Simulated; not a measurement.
Take SrTiO3 in the cubic perovskite structure (space group Pm-3m, No. 221; a = 3.8914 Å) as the base.

Structures relaxed with the program, PBEsol, PAW, cutoff 420 eV, spin-orbit coupling left out, earlier PAW set.

Base:

Simulated powder pattern, Co Kα, λ = 1.79026 Å (kinematic, ideal powder, no thermal factors, no anomalous dispersion; the 14 strongest lines at most, above 2 %, up to 2θ = 90°):

```
2θ (°)  I/Imax (%)    hkl
------  ----------  -----
26.60          3.9  (100)
37.97          100  (110)
46.96           21  (111)
54.78           40  (200)
61.91          2.8  (210)
68.59           36  (211)
81.18           23  (220)
```

It is then changed as follows: V takes the place of Ti on all its sites, then cell and atoms are relaxed.

Task: How do the reflections move or split?

Result: 
Simulated powder pattern, Co Kα, λ = 1.79026 Å (kinematic, ideal powder, no thermal factors, no anomalous dispersion; the 14 strongest lines at most, above 2 %, up to 2θ = 90°):

| 2θ (°) | I/Imax (%) | hkl |
|---|---|---|
| 27.18 | 2.9 | (100) |
| 38.81 | 100 | (110) |
| 48.02 | 18 | (111) |
| 56.05 | 39 | (200) |
| 63.38 | 2.2 | (210) |
| 70.26 | 36 | (211) |
| 83.29 | 23 | (220) |

The indices refer to each structure's own conventional cell; one index is shown for lines that coincide.

No phonon test of stability was made. Starting moments died away, wholly or in part, for Ti → V; another magnetic solution may exist. No Hubbard U is applied, and correlation can decide whether such a compound is a metal. All final runs are without spin polarisation. An odd electron count without spin: SrVO3. Many cubic perovskites are stable only at high temperature; tilts and polar distortions were not tested.
